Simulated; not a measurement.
Unnamed-code run on a (001) slab of AuAl2 (cut from a parent of space group no. 225; 12 atoms in the cell): self-consistent single point.

Method: revPBE, PAW files made with PBE (plane waves; the unnamed code).

```xyz
12
Lattice="4.2426 0.0000 0.0000 -4.2426 4.2426 0.0000 0.0000 0.0000 26.5000" Properties=species:S:1:pos:R:3 pbc="T T T"
Al     2.2067     0.0292    10.9997
Al    -0.0438     2.1108    10.9659
Al    -0.0284     2.1807     8.0389
Al     2.1996    -0.0165     8.0641
Al     2.2449    -0.1001    17.0762
Al     0.0938     2.1412    16.9816
Al    -0.1132     2.0792    13.9428
Al     2.0286     0.1176    14.0335
Au     0.0095     0.0070    12.4426
Au     2.0401     1.9836     9.5963
Au     0.0152     0.0902    18.4466
Au     2.0749     2.1050    15.4117
```

Reference input (self-consistent single point, DFT, revPBE, plane waves, PAW files made with PBE): basis.ecutwfc = 30.9 Ry; kpoints.mp_grid.grid = 7 5 1; hamiltonian.xc = revpbe; hamiltonian.pseudopotentials = {kind: paw} (the program's default PAW files); scf.occupations.method = gaussian; scf.occupations.width = 0.0073 Ry. This run's input differs from it in these lines:

Unnamed-code input:
```diff
@@ -27,3 +27,3 @@
 scf:
-  occupations: { method: gaussian, width: 0.0073 Ry }
+  occupations: { method: gaussian, width: 0.022 Ry }
 output:
```

Output (repeated stretches shortened):

```
SCF iter   1: F=—  HF=-56968.559029 eV  |F-HF|=—  |Δ(HF+E_count)|=         —  Δρ=5.74e-2  dr2=2.55e1  ethr=3.10e-3  ⟨swp⟩=9.7  Hψ=5533  notcnv=0
all-band conjugate gradients solve this SCF's bands
preconditioner: auto → LDOS
SCF iter   2: F=—  HF=-56968.954614 eV  |F-HF|=—  |Δ(HF+E_count)|=   3.96e-1  Δρ=5.67e-2  dr2=1.82e1  ethr=3.10e-3  ⟨swp⟩=3.2  Hψ=3100  notcnv=0  defer=69
   [... lines left out ...]
SCF iter   7: F=—  HF=-56963.995657 eV  |F-HF|=—  |Δ(HF+E_count)|=   8.41e-5  Δρ=6.44e-5  dr2=3.23e-5  ethr=4.84e-7  ⟨swp⟩=2.0  Hψ=1610  notcnv=0  defer=57
SCF iter   8: F=—  HF=-56963.995608 eV  |F-HF|=—  |Δ(HF+E_count)|=   4.96e-5  Δρ=1.82e-5  dr2=3.59e-6  ethr=3.23e-8  ⟨swp⟩=2.1  Hψ=1735  notcnv=0  defer=57
SCF iter   9: F=—  HF=-56963.995610 eV  |F-HF|=—  |Δ(HF+E_count)|=   2.60e-6  Δρ=7.36e-6  dr2=4.24e-7  ethr=3.59e-9  ⟨swp⟩=2.4  Hψ=1692  notcnv=0  defer=57
SCF iter  10: F=-56963.995610 eV  HF=-56963.995610 eV  |F-HF|=4.29e-8  |Δ(HF+E_count)|=   1.40e-7  Δρ=2.90e-6  dr2=5.83e-8  ethr=1.00e-10  ⟨swp⟩=19.9  Hψ=6258  notcnv=0
SCF 1 converged in 10 iterations: F = -56963.995610 eV  dr2 = 5.83e-8
Free energy (F): -56963.995610 eV
Internal energy: -56963.800535 eV  (E = F + TS)
E sigma→0 (E₀):  -56963.898072 eV
Entropy (-TS):   -0.195076 eV (-16.256 meV/atom)
Fermi energy:    2.901808 eV
--- Forces (eV/Å), atoms counted from 1 ---
  atom   1  Al    -0.63640829    -1.05930742     0.38062067
  atom   2  Al     0.02210336     0.20032638     0.25306307
  atom   3  Al    -0.06967783     0.02279083    -0.27435652
  atom   4  Al    -0.04143462    -0.43057170    -0.42033941
  atom   5  Al    -0.72719260     0.35335461    -0.14104742
  atom   6  Al    -0.44267725     0.08744987     0.25218975
  atom   7  Al     0.43745598     0.47054118     0.00200425
  atom   8  Al     0.28663489    -1.16734798    -0.57461475
   [... lines left out ...]
  atom  12  Au     0.25432557     0.67978651     1.00056250
--- Stress (GPa, compression-positive) ---
        2.249289      -0.010283       0.103899
       -0.010283       2.092272       0.187962
        0.103899       0.187962       2.287340
  P = ⅓ Tr σ = 2.2096 GPa (22.096 kbar)
  The stress holds the Pulay correction. Without it, at fixed plane waves, as pw.x and ABINIT print it: P = 2.1904 GPa
```

The run converged in 10 iterations. Against the reference run the free energy goes down by 7.2 meV/atom and the largest force moves little (1.730 to 1.727 eV/Å).

The starting cell has typed, rounded lattice constants, without a prior relaxation at this level. The slab is cut from that crystal, and its faces are unrelaxed. Its atoms were displaced at random. Spin-orbit coupling is off. The two faces of this cut differ, and no dipole correction was used. Forces in this geometry exceed 1 eV/Å.

Cost on one core of a shared machine: roughly 30 s.
